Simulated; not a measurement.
## CaFe2As2, pressure series

Take CaFe₂As₂ (space group I4/mmm, No. 139; a = 3.930 Å, c = 10.191 Å; non-magnetic; a cell from a computed database, its experimental status unchecked) as the base.

Cell and atoms are relaxed at each pressure.

Calculations: PBEsol, PAW, 420 eV (spin-orbit coupling left out).

Notes on the quantities. enthalpy: H = E + PV relative to the base's energy.

```
change            c/a ratio       enthalpy  volume per atom
----------------  ---------  -------------  ---------------
base                  2.593              –         15.74 Å³
pressure −2 GPa       2.616  -0.20 eV/atom         16.08 Å³
pressure −1 GPa       2.604  -0.10 eV/atom         15.90 Å³
pressure 0.3 GPa      2.590  +0.03 eV/atom         15.69 Å³
pressure 0.7 GPa      2.587  +0.07 eV/atom         15.63 Å³
pressure 1.5 GPa      2.580  +0.15 eV/atom         15.51 Å³
pressure 3 GPa        2.569  +0.29 eV/atom         15.31 Å³
pressure 5 GPa        2.558  +0.48 eV/atom         15.06 Å³
pressure 7.5 GPa      2.548  +0.71 eV/atom         14.79 Å³
pressure 10 GPa       2.540  +0.94 eV/atom         14.54 Å³
```

Load acts through the strain it causes; cell and atoms are relaxed under it. No phonon test of stability was made. No other phases were tried under pressure. Seeded moments were not kept for the base. The base started in Fmmm and relaxed to I4/mmm at this level. The final runs are not spin-polarised.
